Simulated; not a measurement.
Take PtTe$_{2}$ (space group P-3m1, No. 164; layered) as the base.

PtTe2 has the trigonal space group P-3m1 (No. 164), Pearson symbol hP3. Lattice parameters: a = b = 4.052 Å, c = 5.096 Å, α = β = 90.00°, γ = 120.00°. Te on 2d has 3 Pt at 2.706 Å (trigonal pyramidal). Pt on 1a sees 6 Te at 2.706 Å (octahedral). (Neighbours: up to the widest gap in distance over summed covalent radii, below 1.35, at either atom; cation-cation and far metal-metal contacts left out.)

All numbers come from an electronic-structure code, PBE-D3(BJ), PAW, cutoff 420 eV, no spin-orbit coupling.

Now apply this change: the layers are restacked (one layer a cell, next layer shifted by a/√3 one way, start R-3m; a/√3 is a third of the long diagonal of a hexagonal layer's cell, and shifts in brackets are in units of the in-plane vectors) and relaxed.

Starting cell:

```yaml
crystal:
  lattice:
    - [-2.02615, -3.50940, 0.00000]
    - [-4.05231, 0.00000, 0.00000]
    - [-2.02615, -1.16980, -5.09639]
  atoms:
    - { symbol: Te, position: [0.33333, 0.33333, 0.00000] }
    - { symbol: Pt, position: [0.08898, 0.08898, 0.73307] }
    - { symbol: Te, position: [0.84462, 0.84462, 0.46615] }
```

Question: What happens to the layer repeat distance, energy relative to the base and gap between layers?

Answer: The layer repeat distance is 5.72 Å; the energy grows by 0.07 eV/atom (to 0.01 eV only: unlike meshes or grids); the gap between layers is 2.88 Å.

Stability against distortions was not tested. The final runs are not spin-polarised.
